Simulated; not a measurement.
We consider 1T (CdI2-type) CoBr2, described by PBE-D3(BJ) (plane waves, PAW).

Numerical settings: plane-wave cutoff 500 eV, spin-polarised start, scalar-relativistic PAW data made under PBE.

Computed at the level's own relaxed cell.

Question: What does this level give for the volume per atom, equilibrium lattice constant a and c axis length?

Answer: 
* **volume per atom**: 23.95 Å³/atom
* **equilibrium lattice constant a**: 3.696 Å
* **c axis length**: 6.076 Å

Note: the magnetic order was assumed, not searched for or taken from measurement; a distance lies near a switch of the dispersion term, which can move the cell.

Static lattice: no zero-point or thermal effects.

It cost very roughly 2.2 core-minutes of CPU time.
